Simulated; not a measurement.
ZnO under load (space group Cmc2_1), r2SCAN with spin-orbit coupling, rigid bands. Condition of this run: uniaxial stress along a of 4.4 GPa (compression positive) (the target of the relaxation). Band gap 1.17 eV, N_c = 2.31e18 cm⁻³ and N_v = 5.46e19 cm⁻³ at 300 K, conductivity masses along z (a = (3.11, 0.00, 0.00) Å; b = (-1.56, 2.84, 0.00) Å; c = (0.00, 0.00, 5.26) Å) of 0.198 mₑ (electrons) and 3.17 mₑ (holes). Take k_BT = 0.02585 eV.

### Question
What built-in voltage has an abrupt junction with N_A = 1e17 and N_D = 1e17 cm⁻³, all dopants ionised?

### Answer
V_bi = E_g/e − (k_BT/e) ln(N_c N_v/(N_A N_D)) = 1.17 − 0.02585 × 9.44 = 0.93 V, for the computed gap.

### Question
What thermal injection velocity √(2k_BT/πm) limits a ballistic channel along the direction named?

### Answer
1.21e7 cm/s for electrons and 3.02e6 cm/s for holes, a ratio of √(m_h/m_e) = 4.00, for dilute carriers.

### Question
Find the intrinsic carrier density and the intrinsic Fermi level.

### Answer
n_i = √(N_c N_v) exp(−E_g/2k_BT) = 1.12e19 × exp(−22.63) = 1.7e9 cm⁻³. The level lies (k_BT/2) ln(N_v/N_c) = 41 meV from mid-gap (positive towards the conduction band). Each 0.1 eV added to the gap lowers n_i by a factor of 6.9.

Rigid bands with the computed gap; masses take one relaxation time for all states. Geometry: cell and atoms relaxed with PBEsol.
